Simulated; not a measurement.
The reference is LiNbO3 (space group R3c, No. 161).

```
CELL_PARAMETERS angstrom
      2.59494     1.49819     4.67151
     -2.59494     1.49819     4.67151
      0.00000    -2.99637     4.67151
ATOMIC_POSITIONS crystal
  Li 0.28074 0.28074 0.28074
  Li 0.78074 0.78074 0.78074
  Nb 0.99950 0.99950 0.99950
  Nb 0.49950 0.49950 0.49950
  O  0.10960 0.35709 0.72016
  O  0.72016 0.10960 0.35709
  O  0.35709 0.72016 0.10960
  O  0.22016 0.85709 0.60960
  O  0.85709 0.60960 0.22016
  O  0.60960 0.22016 0.85709
```

Cartesian axes are those of the cell as printed.

Level of theory: DFT with PBE, PAW potentials and a 420 eV plane-wave cutoff, without spin-orbit coupling.

For the base:

| Item | Value |
|---|---|
| Pressure | 0.01 GPa |
| Shortest interatomic distance | 1.884 Å |

It is then changed as follows: the cell is compressed by 2.25 % along x with no lateral relaxation; the atoms relax in the strained cell.

Task: What happens to the pressure?

Result: The pressure (mean of the normal stresses, compression positive) grows by 2.46 GPa (0.01 GPa → 2.47 GPa).

Task: What does the calculation give for the largest internal atomic displacement after the change?

Result: The largest internal atomic displacement amounts to 0.034 Å.

Task: How does this affect the shortest interatomic distance?

Result: The shortest interatomic distance decreases by 0.012 Å to 1.872 Å.

Stability against distortions was not tested.
